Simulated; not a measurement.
# Rutile ZnF2

Level of theory: HSE06 (plane waves, PAW).

Numerical settings: plane-wave cutoff 460 eV, 6×6×8 k mesh (along the axes of the cell as run), Fermi–Dirac smearing 0.01 eV, scalar-relativistic PAW data made under PBE.

Cell (relaxed at this level):

```
ZnF2
1.0
    4.73999     0.00000     0.00000
    0.00000     4.73999     0.00000
    0.00000     0.00000     3.14178
Zn F
2 4
Direct
  0.00000   0.00000   0.00000
  0.50000   0.50000   0.50000
  0.30397   0.30397   0.00000
  0.80397   0.19603   0.50000
  0.19603   0.80397   0.50000
  0.69603   0.69603   0.00000
```

- band gap = 6.10 eV (on the SCF k mesh) (indirect)
- smallest direct gap on the k points sampled = 6.15 eV

Measured, for comparison: band gap 7.5 ± 0.5 eV (temperature not stated, midpoint of the printed range; as tabulated in Kurzydłowski et al. (2020), arXiv:1912.01850). Computed (rounded) less measured: band gap not scored (a reference that its source doubts or gives as a wide range).

The computed numbers hold no vibrational or temperature effects.
